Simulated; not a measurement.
Structure of amorphous Hf17O36La (periodic cell): The frame is taken from the quench, at a set temperature of 300 K (mean kinetic temperature of the stretch 312 K), run with the CHGNet potential and a short-range wall. O atoms were pushed apart under 1.9 Å during the dynamics, to hinder bonds among them. The volume is set by the preparation, not predicted. It is a model cell: composition and starting density were chosen by hand, and all elements were melted together. Formal charges leave 1 hole over. The stretch lasted under a few ps.

```yaml
crystal:
  lattice:
    - [8.91488, 0.00000, 0.00000]
    - [0.00000, 8.91488, 0.00000]
    - [0.00000, 0.00000, 8.91488]
  atoms:
    - { symbol: Hf, position: [0.26603, 0.21781, 0.35500] }
    - { symbol: Hf, position: [0.25252, 0.35614, 0.73329] }
    - { symbol: Hf, position: [0.41268, 0.65899, 0.52220] }
    - { symbol: Hf, position: [0.28773, 0.72366, 0.86334] }
    - { symbol: Hf, position: [0.79500, 0.87256, 0.00517] }
    - { symbol: Hf, position: [0.79274, 0.69063, 0.29554] }
    - { symbol: Hf, position: [0.60306, 0.31970, 0.39507] }
    - { symbol: Hf, position: [0.92358, 0.11648, 0.21080] }
    - { symbol: Hf, position: [0.85783, 0.19654, 0.60405] }
    - { symbol: Hf, position: [0.47525, 0.92617, 0.23199] }
    - { symbol: Hf, position: [0.14634, 0.96688, 0.56411] }
    - { symbol: Hf, position: [0.04290, 0.58328, 0.54769] }
    - { symbol: Hf, position: [0.47168, 0.56785, 0.15127] }
    - { symbol: Hf, position: [0.70230, 0.87982, 0.63625] }
    - { symbol: Hf, position: [0.63041, 0.53105, 0.77221] }
    - { symbol: Hf, position: [0.64099, 0.21432, 0.94672] }
    - { symbol: Hf, position: [0.20841, 0.08679, 0.96333] }
    - { symbol: O, position: [0.84864, 0.90881, 0.24673] }
    - { symbol: O, position: [0.98878, 0.99952, 0.02538] }
    - { symbol: O, position: [0.73901, 0.72222, 0.81095] }
    - { symbol: O, position: [0.39886, 0.71283, 0.30843] }
    - { symbol: O, position: [0.14490, 0.20317, 0.16912] }
    - { symbol: O, position: [0.47920, 0.13910, 0.33410] }
    - { symbol: O, position: [0.83967, 0.26765, 0.06765] }
    - { symbol: O, position: [0.39627, 0.21342, 0.89787] }
    - { symbol: O, position: [0.81410, 0.25872, 0.37855] }
    - { symbol: O, position: [0.88464, 0.67201, 0.07547] }
    - { symbol: O, position: [0.65754, 0.09888, 0.56184] }
    - { symbol: O, position: [0.63515, 0.04963, 0.10901] }
    - { symbol: O, position: [0.10005, 0.26837, 0.86678] }
    - { symbol: O, position: [0.93038, 0.97554, 0.63787] }
    - { symbol: O, position: [0.46377, 0.80485, 0.69695] }
    - { symbol: O, position: [0.61714, 0.75434, 0.12512] }
    - { symbol: O, position: [0.40715, 0.39690, 0.27804] }
    - { symbol: O, position: [0.11821, 0.58967, 0.78885] }
    - { symbol: O, position: [0.58864, 0.45093, 0.98642] }
    - { symbol: O, position: [0.01100, 0.37017, 0.61066] }
    - { symbol: O, position: [0.18715, 0.92960, 0.79790] }
    - { symbol: O, position: [0.04080, 0.13516, 0.42603] }
    - { symbol: O, position: [0.70469, 0.02913, 0.83914] }
    - { symbol: O, position: [0.67038, 0.49903, 0.27177] }
    - { symbol: O, position: [0.84671, 0.70081, 0.52670] }
    - { symbol: O, position: [0.27536, 0.58882, 0.04862] }
    - { symbol: O, position: [0.58022, 0.49909, 0.53736] }
    - { symbol: O, position: [0.99222, 0.55691, 0.32338] }
    - { symbol: O, position: [0.34064, 0.90447, 0.04227] }
    - { symbol: O, position: [0.19934, 0.74848, 0.54189] }
    - { symbol: O, position: [0.26702, 0.46482, 0.52311] }
    - { symbol: O, position: [0.72505, 0.32742, 0.75168] }
    - { symbol: O, position: [0.27138, 0.98273, 0.35619] }
    - { symbol: O, position: [0.27254, 0.17183, 0.60415] }
    - { symbol: O, position: [0.60734, 0.83504, 0.42921] }
    - { symbol: O, position: [0.40347, 0.54243, 0.77518] }
    - { symbol: La, position: [0.02684, 0.46731, 0.06036] }
```

The numbers are results of PBE, scalar-relativistic without spin-orbit coupling (plane waves to 420 eV, PAW), not measurements. Sampling: the zone centre alone; Fermi-Dirac width 0.02 eV; collinear spin, started from a total moment of 1 μB (at the end a net moment of 1.0 μB). One k-point is coarse where levels lie close to the Fermi energy, as here: forces can move by some tenths of an eV/Å on a denser mesh.

Question: What static pressure (without the ions' kinetic part) does the frame have on this sampling and cutoff?

Answer: 2.40 GPa

Question: Give the DFT forces beside those of the CHGNet potential, and the mean absolute difference of the components.

Answer: 
```json
[
 {"atom": "Hf1", "Fx": "-0.50", "Fy": "0.20", "Fz": "2.35", "Fx CHGNet": "-0.12", "Fy CHGNet": "0.03", "Fz CHGNet": "2.05"},
 {"atom": "Hf2", "Fx": "-0.45", "Fy": "-0.19", "Fz": "-0.47", "Fx CHGNet": "-0.36", "Fy CHGNet": "-0.02", "Fz CHGNet": "-0.54"},
 {"atom": "Hf3", "Fx": "-0.46", "Fy": "0.11", "Fz": "-0.38", "Fx CHGNet": "-0.16", "Fy CHGNet": "0.02", "Fz CHGNet": "-0.55"},
 {"atom": "Hf4", "Fx": "-0.76", "Fy": "1.60", "Fz": "-0.37", "Fx CHGNet": "-0.43", "Fy CHGNet": "1.22", "Fz CHGNet": "-0.18"},
 {"atom": "Hf5", "Fx": "-0.62", "Fy": "-0.49", "Fz": "-0.20", "Fx CHGNet": "-0.77", "Fy CHGNet": "-0.01", "Fz CHGNet": "0.14"},
 {"atom": "Hf6", "Fx": "0.98", "Fy": "-0.82", "Fz": "0.84", "Fx CHGNet": "0.18", "Fy CHGNet": "-0.74", "Fz CHGNet": "0.59"},
 {"atom": "Hf7", "Fx": "-0.10", "Fy": "0.99", "Fz": "-0.33", "Fx CHGNet": "0.13", "Fy CHGNet": "0.34", "Fz CHGNet": "-0.09"},
 {"atom": "Hf8", "Fx": "0.36", "Fy": "0.74", "Fz": "1.95", "Fx CHGNet": "0.37", "Fy CHGNet": "0.79", "Fz CHGNet": "1.84"},
 {"atom": "Hf9", "Fx": "2.23", "Fy": "-0.10", "Fz": "-0.76", "Fx CHGNet": "1.24", "Fy CHGNet": "-0.31", "Fz CHGNet": "-0.98"},
 {"atom": "Hf10", "Fx": "-0.50", "Fy": "-0.03", "Fz": "0.75", "Fx CHGNet": "-0.13", "Fy CHGNet": "0.09", "Fz CHGNet": "0.75"},
 {"atom": "Hf11", "Fx": "1.10", "Fy": "1.63", "Fz": "0.09", "Fx CHGNet": "0.63", "Fy CHGNet": "1.42", "Fz CHGNet": "0.40"},
 {"atom": "Hf12", "Fx": "-0.68", "Fy": "-1.42", "Fz": "-0.93", "Fx CHGNet": "-0.30", "Fy CHGNet": "-1.25", "Fz CHGNet": "-0.70"},
 {"atom": "Hf13", "Fx": "1.03", "Fy": "-1.23", "Fz": "-0.14", "Fx CHGNet": "1.33", "Fy CHGNet": "-0.58", "Fz CHGNet": "-0.26"},
 {"atom": "Hf14", "Fx": "-0.21", "Fy": "0.26", "Fz": "-0.68", "Fx CHGNet": "-0.09", "Fy CHGNet": "0.60", "Fz CHGNet": "-0.95"},
 {"atom": "Hf15", "Fx": "0.17", "Fy": "-0.27", "Fz": "0.73", "Fx CHGNet": "-0.04", "Fy CHGNet": "-0.38", "Fz CHGNet": "0.72"},
 {"atom": "Hf16", "Fx": "-0.90", "Fy": "0.61", "Fz": "0.98", "Fx CHGNet": "-0.46", "Fy CHGNet": "0.27", "Fz CHGNet": "0.75"},
 {"atom": "Hf17", "Fx": "-0.01", "Fy": "-0.65", "Fz": "-0.35", "Fx CHGNet": "-0.19", "Fy CHGNet": "-0.62", "Fz CHGNet": "-0.15"},
 {"atom": "O18", "Fx": "-0.17", "Fy": "-0.13", "Fz": "0.39", "Fx CHGNet": "-0.06", "Fy CHGNet": "-0.20", "Fz CHGNet": "0.16"},
 {"atom": "O19", "Fx": "0.06", "Fy": "-0.48", "Fz": "-0.98", "Fx CHGNet": "0.09", "Fy CHGNet": "-0.53", "Fz CHGNet": "-0.93"},
 {"atom": "O20", "Fx": "0.23", "Fy": "0.49", "Fz": "0.41", "Fx CHGNet": "0.09", "Fy CHGNet": "0.36", "Fz CHGNet": "0.28"},
 {"atom": "O21", "Fx": "-0.55", "Fy": "0.00", "Fz": "-0.13", "Fx CHGNet": "-0.49", "Fy CHGNet": "-0.14", "Fz CHGNet": "-0.01"},
 {"atom": "O22", "Fx": "-0.03", "Fy": "0.45", "Fz": "-1.11", "Fx CHGNet": "0.06", "Fy CHGNet": "0.40", "Fz CHGNet": "-1.27"},
 {"atom": "O23", "Fx": "0.56", "Fy": "0.18", "Fz": "-0.37", "Fx CHGNet": "0.16", "Fy CHGNet": "0.30", "Fz CHGNet": "-0.47"},
 {"atom": "O24", "Fx": "-0.66", "Fy": "0.33", "Fz": "-0.44", "Fx CHGNet": "-0.64", "Fy CHGNet": "0.27", "Fz CHGNet": "-0.46"},
 {"atom": "O25", "Fx": "0.15", "Fy": "0.21", "Fz": "-0.06", "Fx CHGNet": "0.06", "Fy CHGNet": "0.10", "Fz CHGNet": "0.03"},
 {"atom": "O26", "Fx": "-0.63", "Fy": "-0.14", "Fz": "0.35", "Fx CHGNet": "-0.59", "Fy CHGNet": "-0.28", "Fz CHGNet": "0.32"},
 {"atom": "O27", "Fx": "0.01", "Fy": "0.58", "Fz": "-0.40", "Fx CHGNet": "0.24", "Fy CHGNet": "0.49", "Fz CHGNet": "-0.34"},
 {"atom": "O28", "Fx": "-0.13", "Fy": "0.53", "Fz": "0.08", "Fx CHGNet": "0.48", "Fy CHGNet": "0.45", "Fz CHGNet": "0.27"},
 {"atom": "O29", "Fx": "0.56", "Fy": "-0.07", "Fz": "-0.22", "Fx CHGNet": "0.33", "Fy CHGNet": "-0.24", "Fz CHGNet": "0.00"},
 {"atom": "O30", "Fx": "0.08", "Fy": "-0.30", "Fz": "0.71", "Fx CHGNet": "0.22", "Fy CHGNet": "-0.24", "Fz CHGNet": "0.68"},
 {"atom": "O31", "Fx": "-0.96", "Fy": "0.46", "Fz": "0.04", "Fx CHGNet": "-0.79", "Fy CHGNet": "0.30", "Fz CHGNet": "-0.14"},
 {"atom": "O32", "Fx": "0.72", "Fy": "-0.60", "Fz": "-0.20", "Fx CHGNet": "0.49", "Fy CHGNet": "-0.44", "Fz CHGNet": "-0.05"},
 {"atom": "O33", "Fx": "-0.32", "Fy": "0.66", "Fz": "-0.15", "Fx CHGNet": "-0.21", "Fy CHGNet": "0.63", "Fz CHGNet": "-0.10"},
 {"atom": "O34", "Fx": "-0.64", "Fy": "-1.05", "Fz": "0.05", "Fx CHGNet": "-0.75", "Fy CHGNet": "-0.99", "Fz CHGNet": "0.08"},
 {"atom": "O35", "Fx": "-0.04", "Fy": "0.13", "Fz": "0.27", "Fx CHGNet": "-0.05", "Fy CHGNet": "0.18", "Fz CHGNet": "0.21"},
 {"atom": "O36", "Fx": "0.46", "Fy": "-0.09", "Fz": "-1.46", "Fx CHGNet": "0.27", "Fy CHGNet": "-0.17", "Fz CHGNet": "-1.30"},
 {"atom": "O37", "Fx": "-0.51", "Fy": "0.12", "Fz": "0.34", "Fx CHGNet": "-0.52", "Fy CHGNet": "0.34", "Fz CHGNet": "0.32"},
 {"atom": "O38", "Fx": "0.11", "Fy": "-0.24", "Fz": "-0.65", "Fx CHGNet": "0.23", "Fy CHGNet": "-0.15", "Fz CHGNet": "-0.55"},
 {"atom": "O39", "Fx": "0.39", "Fy": "-0.78", "Fz": "0.22", "Fx CHGNet": "0.44", "Fy CHGNet": "-0.84", "Fz CHGNet": "0.15"},
 {"atom": "O40", "Fx": "0.72", "Fy": "-1.27", "Fz": "-1.08", "Fx CHGNet": "0.62", "Fy CHGNet": "-1.17", "Fz CHGNet": "-0.78"},
 {"atom": "O41", "Fx": "0.09", "Fy": "0.19", "Fz": "-0.24", "Fx CHGNet": "0.11", "Fy CHGNet": "0.53", "Fz CHGNet": "-0.24"},
 {"atom": "O42", "Fx": "-0.18", "Fy": "0.51", "Fz": "0.79", "Fx CHGNet": "-0.04", "Fy CHGNet": "0.40", "Fz CHGNet": "0.74"},
 {"atom": "O43", "Fx": "-0.44", "Fy": "0.38", "Fz": "-0.72", "Fx CHGNet": "-0.59", "Fy CHGNet": "0.35", "Fz CHGNet": "-0.65"},
 {"atom": "O44", "Fx": "0.06", "Fy": "-0.24", "Fz": "1.94", "Fx CHGNet": "-0.14", "Fy CHGNet": "-0.06", "Fz CHGNet": "1.78"},
 {"atom": "O45", "Fx": "0.19", "Fy": "0.15", "Fz": "0.19", "Fx CHGNet": "0.32", "Fy CHGNet": "0.26", "Fz CHGNet": "0.18"},
 {"atom": "O46", "Fx": "0.12", "Fy": "0.01", "Fz": "0.24", "Fx CHGNet": "-0.02", "Fy CHGNet": "0.07", "Fz CHGNet": "0.02"},
 {"atom": "O47", "Fx": "-0.20", "Fy": "0.59", "Fz": "0.27", "Fx CHGNet": "-0.41", "Fy CHGNet": "0.36", "Fz CHGNet": "0.15"},
 {"atom": "O48", "Fx": "-0.14", "Fy": "0.35", "Fz": "-0.20", "Fx CHGNet": "-0.10", "Fy CHGNet": "0.37", "Fz CHGNet": "-0.17"},
 {"atom": "O49", "Fx": "0.34", "Fy": "-0.16", "Fz": "0.11", "Fx CHGNet": "0.40", "Fy CHGNet": "0.12", "Fz CHGNet": "0.28"},
 {"atom": "O50", "Fx": "-0.25", "Fy": "-0.18", "Fz": "0.36", "Fx CHGNet": "-0.27", "Fy CHGNet": "0.00", "Fz CHGNet": "0.36"},
 {"atom": "O51", "Fx": "-0.07", "Fy": "-0.59", "Fz": "-0.88", "Fx CHGNet": "-0.09", "Fy CHGNet": "-0.60", "Fz CHGNet": "-0.85"},
 {"atom": "O52", "Fx": "0.07", "Fy": "-0.59", "Fz": "0.03", "Fx CHGNet": "0.09", "Fy CHGNet": "-0.79", "Fz CHGNet": "0.07"},
 {"atom": "O53", "Fx": "0.34", "Fy": "-0.47", "Fz": "-0.43", "Fx CHGNet": "0.39", "Fy CHGNet": "-0.37", "Fz CHGNet": "-0.63"},
 {"atom": "La54", "Fx": "-0.01", "Fy": "0.14", "Fz": "-0.12", "Fx CHGNet": "-0.14", "Fy CHGNet": "0.06", "Fz CHGNet": "0.00"}
]
```
(forces in eV/Å)
Mean absolute difference 0.160 eV/Å against an r.m.s. DFT component of 0.64 eV/Å.
